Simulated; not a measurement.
Given:

```
ZrN
1.0
    0.00000     0.00000    -3.17284
   -1.68571     2.38395    -1.58642
    1.68571     2.38395    -1.58642
N Zr
1 1
Cartesian
 -1.68571   2.38395  -1.58642
  0.00000   2.38395  -3.17284
```

No spin polarisation.

Level of theory: PBE, no spin-orbit coupling, earlier PAW set. Settings: 22×22×22 k-points, 0.1 eV Fermi–Dirac smearing.

Problem. What is the computed pressure (mean of the normal stresses, compression positive)?

Solution. -10.6 GPa.

Problem. Predict the band gap.

Solution. Zero.

A biaxial case was relaxed in a doubled cell and then solved in the primitive one. The cells carry an imposed strain or load. Whether these cells are dynamically stable was not tested. All final runs are without spin polarisation. The cell was made from ZrN in the rock salt structure (space group Fm-3m, No. 225) by this change: biaxial strain +3.75 %, plane normal [110], relaxed out of plane.
